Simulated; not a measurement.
## Response to strain in Cd

The reference is Cd in the hcp (Mg type) structure (space group P6_3/mmc, No. 194; a = 3.029 Å, c = 5.759 Å; relaxed with 0.1 eV smearing). Axes: x lies along a and z along c of the hexagonal cell.

Strains are applied to the cell and any free atomic positions relax; under biaxial strain the out-of-plane vector relaxes too.

Calculations: plane-wave PAW DFT at the PBE level (unnamed code 420 eV), no spin-orbit coupling.

Notes on the quantities. in-plane stress: mean in-plane stress (compression positive).

| variant | out-of-plane strain | in-plane stress |
|---|---|---|
| biaxial strain −3.00 %, plane normal [001], relaxed out of plane | +4.82 % | +3.1 GPa |
| biaxial strain −2.50 %, plane normal [001], relaxed out of plane | +3.83 % | +2.5 GPa |
| biaxial strain −2.00 %, plane normal [001], relaxed out of plane | +2.97 % | +1.9 GPa |
| biaxial strain −1.50 %, plane normal [001], relaxed out of plane | +2.21 % | +1.4 GPa |
| biaxial strain −0.50 %, plane normal [001], relaxed out of plane | +0.77 % | +0.4 GPa |
| biaxial strain +0.50 %, plane normal [001], relaxed out of plane | -0.79 % | -0.3 GPa |
| biaxial strain +1.00 %, plane normal [001], relaxed out of plane | -1.58 % | -0.6 GPa |
| biaxial strain +1.50 %, plane normal [001], relaxed out of plane | -2.46 % | -0.8 GPa |
| biaxial strain +3.00 %, plane normal [001], relaxed out of plane | -5.20 % | -1.0 GPa |

No phonon test of stability was made.
